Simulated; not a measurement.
Take PbF2 in the fluorite structure (space group Fm-3m, No. 225; a = 6.0007 Å) as the base. Axes: x, y, z lie along the cube axes.

All numbers come from PBE (PAW; 420 eV plane waves; no spin-orbit coupling).

Modification: an isotropic linear strain of −2.50 %; the atoms relax in the strained cell.

Predict the stress tensor and what it implies for the stiffness.

Stress of the strained cell less that of the base (GPa, compression positive):
```
   6.06    0.00    0.00
   0.00    6.06    0.00
   0.00    0.00    6.06
```

Then B = −ΔP/(ΔV/V₀) with ΔV/V₀ = -0.0731 gives secant stiffness values (nonlinear terms included at this strain): B ≈ 83 GPa.

As a check, the harmonic strain energy −½ V₀ Δσ:ε is 26 meV/atom; the computed energy rise is 23 meV/atom.

Stability against distortions was not tested.
